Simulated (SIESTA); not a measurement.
SIESTA run on NiS (P6_3/mmc, 4 atoms in the cell): relaxation of cell and atoms.

Method of the run: GGA PBEsol, numerical atomic orbitals DZP, PseudoDojo PBEsol standard norm-conserving potentials (rewritten from UPF to PSML) in SIESTA.

```xyz
4
Lattice="3.4112 0.0000 0.0000 -1.7056 2.9542 0.0000 0.0000 0.0000 5.1401" Properties=species:S:1:pos:R:3 pbc="T T T"
Ni     0.0000     0.0000     2.5701
Ni     0.0000     0.0000     0.0000
S      0.0000     1.9694     3.8551
S      1.7056     0.9847     1.2850
```

Reference input (self-consistent single point, DFT, GGA PBEsol, numerical atomic orbitals DZP, PseudoDojo PBEsol standard norm-conserving potentials (rewritten from UPF to PSML)): XC.functional = GGA; XC.authors = PBEsol; potentials = PseudoDojo PBEsol standard; PAO.BasisSize = DZP; PAO.EnergyShift = 0.005 Ry; MeshCutoff = 400 Ry; kgrid.MonkhorstPack = 15 15 9; OccupationFunction = FD; ElectronicTemperature = 1160.45 K; MaxSCFIterations = 150; SCF.Mixer.Method = Pulay; SCF.Mixer.Weight = 0.25. This run's input differs from it in these lines:

```diff
@@ -43,2 +43,7 @@
 Diag.ParallelOverK           true
+MD.TypeOfRun                 FIRE
+MD.Steps                     40
+MD.MaxForceTol               0.02 eV/Ang
+MD.VariableCell              true
+MD.MaxStressTol              0.05 GPa
 WriteForces                  true
```

The program printed (abridged):

```
        iscf     Eharris(eV)        E_KS(eV)     FreeEng(eV)     dDmax    Ef(eV) dHmax(eV)
   scf:    1    -9695.375868    -9715.813269    -9715.941891  1.086085 -2.722695 13.354901
   scf:    2    -9714.435923    -9721.565912    -9721.643469  0.430183 -4.259509  5.219819
   scf:    3    -9723.311319    -9723.131161    -9723.219738  0.148780 -3.901979  0.601524
   scf:    4    -9723.153597    -9723.146202    -9723.235806  0.033246 -4.007517  0.118789
   scf:    5    -9723.145483    -9723.146293    -9723.236580  0.003887 -3.998400  0.074895
   scf:    6    -9723.146379    -9723.146392    -9723.236832  0.002072 -3.998148  0.003781
   scf:    7    -9723.146312    -9723.146355    -9723.236831  0.000231 -3.998208  0.006948
   scf:    8    -9723.146408    -9723.146383    -9723.236834  0.000131 -3.998418  0.000263
   scf:    9    -9723.146382    -9723.146382    -9723.236834  0.000006 -3.998413  0.000063
SCF Convergence by DM+H criterion
max |DM_out - DM_in|         :     0.0000061190
max |H_out - H_in|      (eV) :     0.0000632403
SCF cycle converged after 9 iterations

Using DM_out to compute the final energy and forces

siesta: E_KS(eV) =            -9723.1464

siesta: E_KS - E_eggbox =     -9723.1464

siesta: Atomic forces (eV/Ang):
     1    0.000000    0.000000    0.000000
   [... lines left out ...]
siesta: Pressure (static):        -32.86513763  kBar
siesta: Pressure (total):        -32.86513763  kBar
No target stress found, assuming hydrostatic MD.TargetPressure.
Target stress (kBar)
outcell: Cell volume (Ang**3)        :     50.7624
        iscf     Eharris(eV)        E_KS(eV)     FreeEng(eV)     dDmax    Ef(eV) dHmax(eV)
siesta: Pressure (static):          0.08212982  kBar
siesta: Pressure (total):          0.08212982  kBar
outcell: Cell volume (Ang**3)        :     50.7624
siesta: FreeEng =     -9723.252024
   [... lines left out ...]

             -0.223  -0.175  -0.170
   2 17.865   1.984   0.340  -0.071   2.010   2.012   2.010   0.314   0.343
              0.314   1.904   1.827   2.061   1.827   1.903  -0.169  -0.175

             -0.223  -0.175  -0.170

Species: S
Atom  Qatom  Qorb
               3s      3s      3py     3pz     3px     3py     3pz     3px
               3Pdxy   3Pdyz   3Pdz2   3Pdxz   3Pdx2-y2
   3  6.135   1.595   0.115   1.174   1.490   1.174   0.134  -0.051   0.134
              0.076   0.076   0.066   0.076   0.076
   4  6.135   1.595   0.115   1.174   1.490   1.174   0.134  -0.051   0.134
              0.076   0.076   0.066   0.076   0.076

mulliken: Qtot =       48.000

Mulliken Atomic Populations:
Atom #   charge [q] valence [e]  Species
     1     0.134707   17.865293  Ni
     2     0.134707   17.865293  Ni
     3    -0.134707    6.134707  S
     4    -0.134707    6.134707  S
 Total    -0.000000
```

The relaxation ended unconverged: it used up its 40 steps with the forces within tolerance but the stress along c still at 0.08 GPa, above the 0.05 GPa asked for. The run was not spin-polarised, so it describes non-magnetic NiS; the antiferromagnetic order that hexagonal NiS has at low temperature was not tried. 

The starting cell comes from a database of computed structures (which also holds hypothetical and non-ambient phases and stackings), without a prior relaxation at this level. Its lattice was rescaled by a random factor within 2.5 % of one. Values carry the incompleteness of an atom-centred basis.

Cost on one core of a shared machine: roughly 20 min.
